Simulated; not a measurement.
Consider a periodic stack without vacuum, fcc Au (1 1 1) on kappa Ga2O3 (0 0 1) (film strained to the substrate, started from cuts of the bulks and a machine-learned relaxation; slabs Ga32O48 and Au24, which can lie off the formulas): substrate slab Ga32O48, film Au24, surface cells [[0, 1], [-1, 0]] and [[-3, 3], [-1, -1]], film strained by -0.2 and +0.5 %, outermost planes O/Ga and Au/Au as cut, which need not be the usual terminations and can put a slab off its formula. Its start:

```
CELL_PARAMETERS angstrom
      8.79912     0.00000     0.00991
      0.00000     5.11790     0.00623
     -2.89987     0.46235    29.34755
ATOMIC_POSITIONS crystal
  Ga 0.14953 0.79876 0.31057
  Ga 0.56981 0.29920 0.31074
  Ga 0.77289 0.79701 0.31566
  Ga 0.94997 0.29715 0.31571
  O  0.86573 0.01723 0.04595
  O  0.70205 0.51477 0.04398
  O  0.01877 0.54015 0.03598
  O  0.54218 0.03892 0.03602
  O  0.20677 0.02627 0.03354
  O  0.35407 0.52559 0.03433
  Ga 0.38685 0.85410 0.05765
  Ga 0.18809 0.35315 0.05753
  Ga 0.88317 0.68730 0.07982
  Ga 0.69932 0.18988 0.08011
  O  0.73009 0.86349 0.11567
  O  0.87258 0.36580 0.11639
  O  0.39348 0.83369 0.12179
  O  0.21354 0.33335 0.12176
  O  0.05600 0.83909 0.12406
  O  0.55118 0.33951 0.12357
  Ga 0.60516 0.66533 0.14885
  Ga 0.01736 0.16366 0.14937
  Ga 0.22310 0.66875 0.15624
  Ga 0.40445 0.16974 0.15639
  O  0.38544 0.49624 0.19788
  O  0.26540 0.99697 0.19757
  O  0.56791 0.95274 0.19678
  O  0.08231 0.45068 0.19674
  O  0.73861 0.50649 0.20035
  O  0.91311 0.00502 0.20023
  Ga 0.92834 0.65623 0.21593
  Ga 0.73458 0.15708 0.21607
  Ga 0.43354 0.79151 0.24299
  Ga 0.24421 0.29087 0.24307
  O  0.27487 0.61850 0.27523
  O  0.42251 0.11784 0.27536
  O  0.94228 0.64196 0.28183
  O  0.75951 0.14165 0.28188
  O  0.60006 0.63465 0.28555
  O  0.10391 0.13544 0.28566
  Ga 0.26048 0.76545 0.63117
  Ga 0.66826 0.26671 0.63463
  Ga 0.86831 0.76760 0.63699
  Ga 0.06314 0.26341 0.63559
  O  0.93651 0.95740 0.35765
  O  0.81272 0.45741 0.35744
  O  0.11611 0.50279 0.35729
  O  0.63288 0.00287 0.35720
  O  0.29069 0.94687 0.36051
  O  0.46029 0.44734 0.36047
  Ga 0.47945 0.79223 0.37658
  Ga 0.28218 0.29191 0.37650
  Ga 0.98368 0.65473 0.40342
  Ga 0.79547 0.15434 0.40331
  O  0.82566 0.82001 0.43522
  O  0.97374 0.32053 0.43521
  O  0.49433 0.79332 0.44221
  O  0.31047 0.29310 0.44213
  O  0.15151 0.80189 0.44555
  O  0.65568 0.30173 0.44538
  Ga 0.70294 0.63050 0.47125
  Ga 0.12084 0.13196 0.47095
  Ga 0.32416 0.63187 0.47601
  Ga 0.50334 0.13180 0.47585
  O  0.49016 0.45698 0.51734
  O  0.36711 0.95732 0.51771
  O  0.66934 0.91782 0.51739
  O  0.18662 0.41825 0.51719
  O  0.84372 0.47307 0.52100
  O  0.01343 0.97330 0.52073
  Ga 0.03307 0.62516 0.53645
  Ga 0.83496 0.12507 0.53689
  Ga 0.53703 0.75392 0.56352
  Ga 0.35302 0.25338 0.56301
  O  0.38146 0.57828 0.59499
  O  0.52914 0.07845 0.59570
  O  0.04963 0.60738 0.60218
  O  0.86739 0.10737 0.60242
  O  0.70130 0.59746 0.60492
  O  0.21392 0.10083 0.60386
  Au 0.30615 0.63401 0.71333
  Au 0.96497 0.63055 0.71663
  Au 0.13609 0.13804 0.71710
  Au 0.63406 0.61343 0.72052
  Au 0.79037 0.11651 0.71266
  Au 0.47041 0.12203 0.71873
  Au 0.33592 0.28020 0.79874
  Au 0.99663 0.27519 0.79731
  Au 0.16881 0.77688 0.79624
  Au 0.66703 0.26682 0.80112
  Au 0.83197 0.77341 0.79950
  Au 0.50051 0.77352 0.80099
  Au 0.35879 0.92991 0.88164
  Au 0.02103 0.92380 0.87911
  Au 0.18991 0.42803 0.87887
  Au 0.69481 0.92426 0.88633
  Au 0.85642 0.42052 0.88214
  Au 0.52899 0.43106 0.88649
  Au 0.34832 0.53352 0.96014
  Au 0.00585 0.54804 0.96271
  Au 0.18083 0.03881 0.95896
  Au 0.68404 0.52754 0.97310
  Au 0.85582 0.03611 0.97573
  Au 0.52522 0.03275 0.96269
```

The start was prepared with a machine-learned potential, and the result is one local minimum, with the in-plane cell held and forces under 0.04 eV/Å; the film can end far from its bulk form.

All values below come from PBE (plane waves to 420 eV, PAW). Scalar-relativistic, without spin–orbit coupling; the runs are not spin-polarised; PBE gaps are too small against experiment. Its k-point mesh 3×5×1, Fermi–Dirac width 0.05 eV.

Q: Predict the relaxed interface.

A: 
- interface area: 45.0 Å²
- period: 29.04 Å
- heights between the nearest atoms of the two slabs at the two interfaces: 2.10 and 1.89 Å
- Au–Ga contacts across the interfaces within 1.22 times the sum of covalent radii: 10, mean 2.71 Å
- Au–O contacts across the interfaces within 1.22 times the sum of covalent radii: 6, mean 2.12 Å
